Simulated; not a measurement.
A periodic model of liquid or glassy (it is in mid-quench) Si24O12C12N20H8: The frame is taken from the quench, at a set temperature of 2247 K (mean kinetic temperature of the ramp that ends there 2501 K), run with the CHGNet potential and a short-range wall. O and N atoms were pushed apart under 1.9 Å during the dynamics, to hinder bonds among them. The volume is set by the preparation, not predicted. It is a model cell: composition and starting density were chosen by hand, and all elements were melted together. Levels lie close to the Fermi energy in this frame, and no moments were tried. The stretch lasted under a few ps.

```
CELL_PARAMETERS angstrom
      9.78677     0.00000     0.00000
      0.00000     9.78677     0.00000
      0.00000     0.00000     9.78677
ATOMIC_POSITIONS crystal
  Si 0.26678 0.93700 0.58220
  Si 0.22789 0.51605 0.36867
  Si 0.78093 0.31359 0.45494
  Si 0.61307 0.25275 0.17425
  Si 0.39866 0.67086 0.17349
  Si 0.57842 0.55408 0.88742
  Si 0.43431 0.65278 0.47361
  Si 0.02265 0.84493 0.41044
  Si 0.02202 0.33106 0.63107
  Si 0.86629 0.06604 0.95142
  Si 0.10493 0.65475 0.64077
  Si 0.59740 0.97675 0.09734
  Si 0.99164 0.70354 0.82910
  Si 0.18230 0.81646 0.04429
  Si 0.45706 0.81959 0.83827
  Si 0.45008 0.42874 0.63064
  Si 0.36333 0.43053 0.13504
  Si 0.16274 0.24152 0.96711
  Si 0.96531 0.18981 0.21395
  Si 0.60957 0.78023 0.31842
  Si 0.56957 0.16723 0.65732
  Si 0.22853 0.18943 0.37290
  Si 0.45491 0.96276 0.45733
  Si 0.67784 0.50330 0.16288
  O  0.57936 0.70870 0.80014
  O  0.03059 0.48808 0.63534
  O  0.71577 0.23665 0.59267
  O  0.54545 0.40888 0.80552
  O  0.28996 0.33907 0.00589
  O  0.04834 0.73332 0.99885
  O  0.70098 0.56075 0.99145
  O  0.06187 0.57967 0.37820
  O  0.43428 0.59462 0.98357
  O  0.75323 0.00278 0.12611
  O  0.55003 0.54269 0.53026
  O  0.50945 0.93156 0.93213
  C  0.53555 0.98284 0.63139
  C  0.36865 0.10754 0.14435
  C  0.95850 0.66953 0.33901
  C  0.81638 0.67636 0.27709
  C  0.86493 0.96511 0.80404
  C  0.42162 0.90088 0.68446
  C  0.18502 0.71599 0.78950
  C  0.93729 0.94609 0.67650
  C  0.97796 0.28396 0.45666
  C  0.27995 0.21548 0.70482
  C  0.29682 0.82545 0.18988
  C  0.66395 0.12348 0.86874
  N  0.71688 0.23759 0.30103
  N  0.06839 0.39824 0.93344
  N  0.74446 0.20422 0.92971
  N  0.90136 0.90946 0.55759
  N  0.04134 0.17430 0.37616
  N  0.55498 0.96085 0.31865
  N  0.42286 0.26600 0.68668
  N  0.26469 0.60008 0.53395
  N  0.53252 0.39144 0.14928
  N  0.57984 0.65733 0.19105
  N  0.26088 0.14469 0.21086
  N  0.85950 0.84256 0.86754
  N  0.26733 0.35201 0.35693
  N  0.27543 0.77501 0.88072
  N  0.01127 0.14488 0.03025
  N  0.17109 0.24569 0.65544
  N  0.48971 0.13329 0.10385
  N  0.13924 0.82889 0.53920
  N  0.29011 0.02332 0.41973
  N  0.26321 0.56337 0.21912
  H  0.75062 0.75150 0.42404
  H  0.83568 0.69892 0.15293
  H  0.30021 0.10384 0.74017
  H  0.63238 0.90115 0.64832
  H  0.10205 0.46902 0.84924
  H  0.11633 0.47835 0.98818
  H  0.24904 0.80642 0.30535
  H  0.75951 0.81738 0.87196
```

Calculation: PBE, scalar-relativistic without spin-orbit coupling (plane waves to 420 eV, PAW). Sampling: the zone centre alone; Fermi-Dirac width 0.1 eV; no spin polarisation. One k-point is coarse where levels lie close to the Fermi energy, as here: forces can move by some tenths of an eV/Å on a denser mesh.

Q: What static pressure (without the ions' kinetic part) does the frame have on this sampling and cutoff?

A: 1.24 GPa

Q: What forces act on the atoms?

A: 
| atom | Fx | Fy | Fz |
|---|---|---|---|
| Si1 | -2.83 | -1.84 | 0.27 |
| Si2 | -2.91 | -0.93 | 6.06 |
| Si3 | 0.99 | -0.69 | -2.06 |
| Si4 | 1.12 | -2.79 | -0.12 |
| Si5 | 0.66 | 1.93 | -1.79 |
| Si6 | -2.37 | 1.10 | -0.39 |
| Si7 | -1.12 | 1.77 | 0.21 |
| Si8 | -1.49 | 1.24 | 0.44 |
| Si9 | 0.41 | -2.96 | -1.55 |
| Si10 | 0.25 | 2.23 | 2.65 |
| Si11 | 2.08 | -0.81 | -2.37 |
| Si12 | -4.18 | -0.85 | -0.19 |
| Si13 | -0.48 | 1.97 | 2.74 |
| Si14 | 1.86 | -0.53 | -0.98 |
| Si15 | -3.01 | -4.11 | -1.11 |
| Si16 | 0.95 | 2.64 | 2.13 |
| Si17 | -2.17 | -1.58 | -1.67 |
| Si18 | -2.47 | 0.27 | -1.46 |
| Si19 | -0.90 | -0.36 | -1.03 |
| Si20 | 1.63 | 0.86 | 2.20 |
| Si21 | 2.08 | -0.94 | 2.74 |
| Si22 | -1.68 | -1.03 | 0.63 |
| Si23 | 2.04 | -0.50 | -2.42 |
| Si24 | 1.14 | 3.39 | -0.93 |
| O25 | -0.25 | -1.86 | 0.53 |
| O26 | 0.70 | 4.58 | 0.49 |
| O27 | -2.57 | -0.80 | 0.97 |
| O28 | 0.63 | 3.85 | -1.12 |
| O29 | 3.36 | 1.32 | 3.33 |
| O30 | -1.44 | -0.30 | 1.21 |
| O31 | 1.88 | -1.33 | 1.28 |
| O32 | -2.34 | 0.14 | -1.55 |
| O33 | -1.18 | -0.95 | 2.31 |
| O34 | 2.91 | 0.42 | -2.53 |
| O35 | -0.61 | -1.72 | 1.16 |
| O36 | 2.45 | 2.51 | 5.21 |
| C37 | 2.69 | -1.16 | -0.98 |
| C38 | -4.54 | 1.33 | 2.88 |
| C39 | -0.66 | 1.04 | 1.01 |
| C40 | 4.72 | -2.49 | -3.00 |
| C41 | 2.78 | 1.42 | -3.32 |
| C42 | -2.21 | 1.84 | -2.34 |
| C43 | 0.94 | 0.87 | 2.29 |
| C44 | -3.65 | 0.29 | -2.73 |
| C45 | -1.65 | -1.37 | 0.00 |
| C46 | 5.19 | -4.44 | 2.12 |
| C47 | -0.68 | -0.07 | 0.56 |
| C48 | 0.77 | 2.78 | -1.47 |
| N49 | 1.40 | 0.48 | 1.98 |
| N50 | 0.17 | 2.64 | -1.86 |
| N51 | -1.44 | -1.47 | 0.05 |
| N52 | 1.10 | 0.83 | 1.40 |
| N53 | 0.22 | 1.57 | 0.45 |
| N54 | 2.04 | -3.28 | -2.54 |
| N55 | -1.93 | -2.35 | -2.54 |
| N56 | 1.92 | -1.44 | -1.22 |
| N57 | -1.71 | 3.20 | 0.24 |
| N58 | -2.20 | 1.72 | 1.95 |
| N59 | 4.06 | -1.56 | -5.40 |
| N60 | -0.53 | -3.52 | 1.76 |
| N61 | 1.31 | 0.00 | 0.46 |
| N62 | -0.58 | 0.18 | -0.08 |
| N63 | 0.43 | -0.50 | 1.83 |
| N64 | -3.20 | 2.11 | -1.76 |
| N65 | 1.89 | -1.67 | -0.16 |
| N66 | 0.89 | -1.70 | 0.10 |
| N67 | 1.29 | 1.15 | 3.83 |
| N68 | 4.15 | -0.31 | -7.28 |
| H69 | -2.50 | 0.54 | -0.72 |
| H70 | -0.43 | 0.00 | 2.70 |
| H71 | -0.35 | 1.10 | 0.35 |
| H72 | -1.48 | 2.62 | -0.91 |
| H73 | -0.95 | -2.27 | 0.63 |
| H74 | -0.62 | -1.19 | 0.90 |
| H75 | 0.71 | 0.84 | -2.63 |
| H76 | -0.49 | -1.06 | 0.18 |
(forces in eV/Å)
